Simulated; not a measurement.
Registries of AlN-ML on WSSe (WSSe trigonal-prismatic (1H); the planes next to the gap being Se below and Al/N above; AlN-ML a predicted or substrate-bound sheet, here free; layers strained to one cell); energies are over the lowest registry tried, which need not be among these:

A. antiparallel, shifted by (1/3,2/3); facing N atop Se
B. parallel, shifted by (2/3,1/3); facing atoms over hollows or bridges
C. antiparallel, shifted by (2/3,1/3); facing atoms over hollows or bridges
D. antiparallel, no shift; facing Al atop Se

Methods: PBE+D3(BJ) (plane waves to 420 eV, PAW); PBE (plane waves to 420 eV, PAW); r2SCAN (plane waves to 500 eV, PAW). Geometries and values that name no level are of the first. Spin–orbit coupling is left out; with elements this heavy it can move edges by tenths of an eV. A dipole correction is on.

Task: Order them by energy over the lowest registry, lowest first.

Result: D (0.0 meV/Å²), B (6.2 meV/Å²), C (8.0 meV/Å²), A (14.8 meV/Å²)
